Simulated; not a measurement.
Consider GaN in the wurtzite structure (space group P6_3mc, No. 186).

```cif
data_Ga2N2
_chemical_formula_sum 'Ga2 N2'
_space_group_name_H-M_alt 'P63mc'
_space_group_IT_number 186
_space_group_name_Hall 'P 6c -2c'
_cell_length_a 3.18261
_cell_length_b 3.18261
_cell_length_c 5.18530
_cell_angle_alpha 90.000
_cell_angle_beta 90.000
_cell_angle_gamma 120.000
loop_
_atom_site_label
_atom_site_type_symbol
_atom_site_symmetry_multiplicity
_atom_site_Wyckoff_symbol
_atom_site_fract_x
_atom_site_fract_y
_atom_site_fract_z
_atom_site_occupancy
Ga1 Ga 2 b 0.66667 0.33333 0.00091 1
N1 N 2 b 0.33333 0.66667 0.12429 1
```

Method: PBEsol (PAW, spin-orbit coupling left out).

Before the change:

The valence-band top at Γ is 0.00, 0.00, -0.04 eV. The band gap is 1.88 eV and the electron mass comes out as 0.16 mₑ along c, 0.17 mₑ across (at Γ). The volume per atom is 11.37 Å³.

The change: a hydrostatic pressure of 0.9 GPa.

Q: How does this affect the valence-band top at Γ?

A: The valence-band top at Γ (three highest levels, from the VBM) becomes 0.00, 0.00, -0.05 eV (base: 0.00, 0.00, -0.04 eV).

Q: What does the calculation give for the band gap after the change?

A: The band gap increases by 0.03 eV, from 1.88 eV to 1.91 eV.

Q: How does this affect the electron mass?

A: The electron mass becomes 0.16 mₑ along c, 0.18 mₑ across (at Γ) (base: 0.16 mₑ along c, 0.17 mₑ across (at Γ)).

Q: How does this affect the volume per atom?

A: The volume per atom drops by 0.05 Å³ to 11.32 Å³.

Load acts through the strain it causes; cell and atoms are relaxed under it. Masses are band curvatures over ±0.01 Å⁻¹ around the edge. Whether these cells are dynamically stable was not tested.
